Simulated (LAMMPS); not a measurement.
MD from the crystal across the composition of CeO2 (fluorite) with a share x of Ce sites Gd and one O vacancy for every two Gd, which keeps the charge balanced; all at 1000 K and zero pressure. The volume per atom rises with x because the vacancies leave fewer atoms in the box, not because the lattice expands: in this model the box edge shrinks slightly, from about 22.02 Å at x = 0.08 to 21.99 Å at x = 0.3, whereas the lattice of real Gd-doped ceria expands slightly with x in this range. Enthalpies count from separated ions.

Level of theory: classical MD, Buckingham potential of Lewis and Catlow, J. Phys. C 18, 1149 (1985), first set, used with rigid ions (no shells), PPPM sums, short-range terms cut at 10 Å, modified for these runs by an r^-4 repulsive force inside the short-range force's maximum (LAMMPS).

```json
[
 {"x": "0.08", "volume": "14.095 ± 0.001 Å³/atom", "state": "crystal in place, with slow hops of O within 100 ps", "enthalpy": "-33.4337 ± 0.0009 eV/atom", "T (K)": "1000"},
 {"x": "0.16", "volume": "14.262 ± 0.001 Å³/atom", "state": "crystal in place, with slow hops of O within 100 ps", "enthalpy": "-32.9174 ± 0.0004 eV/atom", "T (K)": "1000"},
 {"x": "0.3", "volume": "14.564 ± 0.002 Å³/atom", "state": "crystal in place, with slow hops of O within 100 ps", "enthalpy": "-31.9479 ± 0.0007 eV/atom", "T (K)": "1000"}
]
```

Caution: the potential ionic pair potential lewis1985a is fitted to static crystal properties with a polarisable anion, which is rigid here.

Caution: the random arrangement on this lattice is imposed, and need not be a phase that exists in equilibrium.

States go by the mean squared displacement: a species diffuses where it passes 1.5 Å², still rises and gives D over 1e-6 cm²/s; a crystal has left its structure where atoms lie 0.35 Å off their sites on average or a cubic box changes its shape by 3 %, or the axial ratios of another lie 8 % off the starting cell's, which the potential's own relaxation can also do.

The ± values are statistical; the model's systematic error is not in them.
